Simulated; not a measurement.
Given:

End structure of F on the (100) surface of silicon (p(2x2) alternately buckled dimers; a constructed slab, bottom: monofluoride dimers), one in a cell of 60 Å², started at the site 'over Si at depth 1.5 Å #2':

```xyz
37
Lattice="7.7357 0.0000 0.0000 0.0000 7.7357 0.0000 0.0000 0.0000 30.5000" Properties=species:S:1:pos:R:3 pbc="T T T"
Si     2.6476     0.0000    11.3556
Si     5.1120     0.0000    11.3478
Si     2.6367     3.8679    11.3526
Si     5.1005     3.8679    11.3491
Si     1.9339     1.9339    12.5341
Si     5.8018     1.9339    12.5341
Si     1.9339     5.8018    12.5341
Si     5.8018     5.8018    12.5341
Si     0.0000     1.9339    13.9016
Si     3.8679     1.9339    13.9016
Si     0.0000     5.8018    13.9016
Si     3.8679     5.8018    13.9016
Si    -0.0176    -0.0003    15.2771
Si     3.8851    -0.0006    15.2753
Si    -0.0310     3.8673    15.2570
Si     3.9094     3.8674    15.2698
Si     1.9395     0.0001    16.6027
Si     5.7900    -0.0010    16.6924
Si     1.9391     3.8693    16.5291
Si     5.8089     3.8668    16.7138
Si     1.8993     1.9742    17.8914
Si     5.8192     1.9207    18.0994
Si     1.9003     5.7633    17.8935
Si     5.8160     5.8123    18.0987
Si     0.0764     1.8552    19.3966
Si     3.7888     1.9715    19.3470
Si     0.0744     5.8793    19.3935
Si     3.7893     5.7626    19.3519
Si     0.5842    -0.0016    20.8172
Si     2.7705    -0.0009    20.0247
Si     0.7096     3.8677    20.3550
Si     3.0704     3.8665    20.5477
F      2.1340     0.0000     9.8194
F      5.6022     0.0000     9.8037
F      2.1186     3.8679     9.8182
F      5.5914     3.8679     9.8049
F      3.6025     3.8606    22.0852
```

Model: 37-atom slab, 11.1 Å thick at the start with caps and adatoms under the adsorbate (thin: gaps and levels are the slab's own), 3x3x1 mesh, Fermi-Dirac 0.01 eV, dipole correction, 16 atoms held, the rest relaxed; no symmetry held; spin-polarised, ending with about 0.3 μB a cell, a value that depends on the mesh; orders that need a larger cell were not tried, no spin-orbit, no U, no dispersion correction. The slab shows no gap over 0.04 eV on its mesh. At the end it is bonded to Si. In PBE it is, or lies within 0.03 eV of, the lowest of the starts that converged.

A negative adsorption energy means that the adsorbate is more stable on the surface than in its reference.

Task: What change of the step from the bottom to the top vacuum level, against the clean slab does the program with PBE give?

Result: 0.30 eV

Task: What adsorption energy against ½ F2(g) does PBE give?

Result: -4.36 eV
